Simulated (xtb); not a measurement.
xtb 6.7.1, GFN1-xTB: Ba(F)(NMe2)(tmeda) (C[N](C)[Ba]1([F])<-[N](C)(C)CC[N]->1(C)C), 35 atoms. The geometry is a generated start, not checked to be a minimum at this level.

method: GFN1-xTB
--acc: 1 (default)
--etemp (K): 300 (default)
detailed input (--input): none: ANC optimiser, Lindh (1995) Hessian, microcycle=20, maxdispl=1.0, hlow=0.01 (default)
basis functions: 102
valence electrons: 78

The structure is relaxed from this start with --opt LEVEL for the levels crude, sloppy, loose, lax, normal, tight, vtight, extreme, once each. Up to the end of the extreme run atoms move by at most 2.7 Å along an axis.

Problem. What is the loosest level that ends within 20 meV of the extreme run, and how many cycles does it take?

Solution. lax: 78 cycles against 103, ending 1.2 meV above.

```tsv
level	cycles	energy above the extreme run (meV)	gradient norm (eV/Å)
crude	4	350	0.42
sloppy	22	180	0.096
loose	24	180	0.13
lax	78	1.2	0.046
normal	81	0.63	0.019
tight	92	0.076	0.013
vtight	100	under 0.01	0.0016
extreme	103	—	0.0012
```
